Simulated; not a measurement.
This concerns the formation energy of the neutral V_C, in its undistorted tetrahedral form and without spin, in SiC (3C, zinc blende, F-43m). Reaction: 32 SiC (3C, zinc blende) → cell A + C (graphite).

Cell A: a supercell of 64 sites of SiC (3C, zinc blende, F-43m) with one empty C site amid 4 Si; spin state with PBE: run without spin, k-point mesh 3×3×3.
```xyz
63
Lattice="8.6976 0.0000 0.0000 0.0000 8.6976 0.0000 0.0000 0.0000 8.6976" Properties=species:S:1:pos:R:3 pbc="T T T"
Si     1.0872     1.0872     3.2668
Si     1.0872     3.2668     1.0872
Si     3.2668     1.0872     1.0872
Si     3.2622     3.2622     3.2622
C      0.0092     2.1690     2.1690
C      2.1690     0.0092     2.1690
C      2.1690     2.1690     0.0092
Si     1.1019     1.1019     7.5957
Si     1.0940     3.2618     5.4357
Si     3.2618     1.0940     5.4357
Si     3.2618     3.2618     7.6035
C      0.0000     0.0000     4.3488
C     -0.0092     2.1690     6.5286
C      2.1690    -0.0092     6.5286
C      2.1735     2.1735     4.3486
Si     1.0940     5.4357     3.2618
Si     1.1019     7.5957     1.1019
Si     3.2618     5.4357     1.0940
Si     3.2618     7.6035     3.2618
C      0.0000     4.3488     0.0000
C     -0.0092     6.5286     2.1690
C      2.1735     4.3486     2.1735
C      2.1690     6.5286    -0.0092
Si     1.0872     5.4308     7.6103
Si     1.0872     7.6103     5.4308
Si     3.2622     5.4354     5.4354
Si     3.2668     7.6103     7.6103
C      0.0000     4.3488     4.3488
C      0.0092     6.5286     6.5286
C      2.1735     4.3489     6.5241
C      2.1735     6.5241     4.3489
Si     5.4357     1.0940     3.2618
Si     5.4357     3.2618     1.0940
Si     7.5957     1.1019     1.1019
Si     7.6035     3.2618     3.2618
C      4.3488     0.0000     0.0000
C      4.3486     2.1735     2.1735
C      6.5286    -0.0092     2.1690
C      6.5286     2.1690    -0.0092
Si     5.4308     1.0872     7.6103
Si     5.4354     3.2622     5.4354
Si     7.6103     1.0872     5.4308
Si     7.6103     3.2668     7.6103
C      4.3488     0.0000     4.3488
C      4.3489     2.1735     6.5241
C      6.5286     0.0092     6.5286
C      6.5241     2.1735     4.3489
Si     5.4354     5.4354     3.2622
Si     5.4308     7.6103     1.0872
Si     7.6103     5.4308     1.0872
Si     7.6103     7.6103     3.2668
C      4.3488     4.3488     0.0000
C      4.3489     6.5241     2.1735
C      6.5241     4.3489     2.1735
C      6.5286     6.5286     0.0092
Si     5.4357     5.4357     7.6035
Si     5.4357     7.6035     5.4357
Si     7.6035     5.4357     5.4357
Si     7.5957     7.5957     7.5957
C      4.3488     4.3488     4.3488
C      4.3486     6.5241     6.5241
C      6.5241     4.3486     6.5241
C      6.5241     6.5241     4.3486
```

Reference: C (graphite, P6₃/mmc), 4 atoms in the cell, k-point mesh 18×18×6 on the run's own vectors. Conventional cell: a = b = 2.4650 Å, c = 6.7419 Å, α = β = 90.00°, γ = 120.00°.

Reference: SiC (3C, zinc blende, F-43m), 64 atoms in the cell, the relaxed perfect crystal repeated, atoms not moved again, k-point mesh 3×3×3 on the run's own vectors.

All numbers come from an electronic-structure code, plane waves with PAW, the program's default PAW set, cutoff 420 eV, 500 eV for r2SCAN. The structures are at rest with PBE+D3(BJ), within the held lattices; other levels are single points on them. HSE06 runs on coarser k-point meshes, mended by the PBE difference between the two meshes. Some cells are metallic or hold partly filled levels, where a hybrid on a coarse mesh is less sure. Neutral cells; Fermi-Dirac smearing of at most 0.05 eV in the solids, energies taken to zero width. The lattices are those relaxed with PBE+D3(BJ), so at other levels the solids can be strained, which adds to the spread. Larger cells are relaxed from a start prepared with the learned potential CHGNet, on a coarser mesh till forces fall under 0.03 eV/Å, which some starts already meet. A dispersion term (D3(BJ), or D4 for r2SCAN) was computed beside these levels and is taken off wherever the name lacks it. Nuclei at rest; no vibrational terms. The four Si around the empty site stay equivalent here. The neutral vacancy is known to lower its energy by a Jahn-Teller distortion that draws these Si together in pairs, so the values belong to the symmetric form and not to the ground state. No correction for cell size. Mesh and cell size may move defect energies by 0.1 eV or more. The value holds for the reservoirs listed; other chemical potentials shift it.

Problem. What is the computed value (r2SCAN)?

Solution. 5.42 eV, for 32 SiC (3C, zinc blende) → cell A + C (graphite).

Problem. What do the other levels give, and how wide is the spread?

Solution. 
```tsv
Level	value (eV)	less r2SCAN
PBE	4.58	-0.84
PBE+D3(BJ)	4.78	-0.64
HSE06	5.70	0.28
```

The levels shown span 1.12 eV, from PBE (4.58) to HSE06 (5.70).
